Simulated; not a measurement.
Antifluorite Li2Te, treated with PBE+SOC (plane waves, PAW).

Numerical settings: plane-wave cutoff 520 eV, 10×10×10 k mesh, Fermi–Dirac smearing 0.01 eV, PAW data made under PBE.

Cell (relaxed at this level):

```yaml
crystal:
  lattice:
    - [0.00000, 3.25800, 3.25800]
    - [3.25800, 0.00000, 3.25800]
    - [3.25800, 3.25800, 0.00000]
  atoms:
    - { symbol: Li, position: [0.25000, 0.25000, 0.25000] }
    - { symbol: Li, position: [0.75000, 0.75000, 0.75000] }
    - { symbol: Te, position: [0.00000, 0.00000, 0.00000] }
```

Question: Estimate the bulk modulus B0, band gap, smallest direct gap on the k points sampled and pressure derivative B′ of the bulk modulus that the calculation returns.

Answer: 
- bulk modulus B0 = 25.9 GPa
- band gap = 2.24 eV (indirect)
- smallest direct gap on the k points sampled = 2.88 eV
- pressure derivative B′ of the bulk modulus = 3.9

Static lattice: no zero-point or thermal effects.

The result took roughly 2.5 core-minutes.

The program is an electronic-structure code.
